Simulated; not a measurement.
Terminations of the (111) face of beta Ga2O3 against the chemical potential of O. Δμ(O) runs from -3.04 eV (Ga-rich) to 0 (O-rich), a span set by the bulk's formation energy; reservoirs: alpha gallium, ½ O2(g). Values are surface energies in J/m², without vibrational terms. Labels give the top and bottom planes; other terminations than these are not in the comparison.

Calculation: PBE (plane waves to 420 eV, PAW).

```csv
Δμ(O) (eV),3 O / 3 O (stoichiometric),2 Ga / 2 Ga (excess 4 Ga)
-3.04,1.21,1.25
-2.43,1.21,1.94
-1.82,1.21,2.63
-1.21,1.21,3.32
-0.61,1.21,4.01
0.00,1.21,4.70
```
